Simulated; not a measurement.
Starting structure for a constructed model of the (110) surface of bcc Nb, a layer of Ag in place of the third plane (bottom of the slab: a bare face, its two planes held).

```xyz
6
Lattice="2.8673 0.0000 0.0000 -0.9558 2.7033 0.0000 0.0000 0.0000 27.5000" Properties=species:S:1:pos:R:3 pbc="T T T"
Nb     0.9558     1.3517     8.0111
Nb     0.0000     0.0000    10.3523
Nb     0.9558     1.3517    12.6934
Ag     0.0000     0.0000    14.9206
Nb     0.9558     1.3517    17.1477
Nb     0.0000     0.0000    19.4889
```

Calculation: PBE (plane waves to 420 eV, PAW).

Model: 6-atom slab, 11.5 Å thick at the start, 14x14x1 mesh, Fermi-Dirac 0.1 eV, dipole correction, 2 atoms held, the rest relaxed; start symmetry kept, larger cells not searched; no spin, no spin-orbit, no U. Held atoms (counted from 1): 1, 2.

Which atoms move most when this structure relaxes, how far, and what energy is gained?

the energy falls by 0.22 eV. In PBE it is, or lies within 0.01 eV a 1x1 cell of, the lowest of the 2 structures of its composition computed so far; larger cells were not tried. Moves over a fifth of the largest (Å, atoms counted from 1):

```
atom    Δx    Δy    Δz
----  ----  ----  ----
Nb5   0.00  0.00  0.34
Nb6   0.00  0.00  0.18
Ag4   0.00  0.00  0.15
```

Path of the relaxation:

```
step  E − E_final (eV)  largest force component (eV/Å)
----  ----------------  ------------------------------
1                0.221                           1.561
2                0.057                           0.601
3                0.001                           0.050
4                0.000                           0.005
```
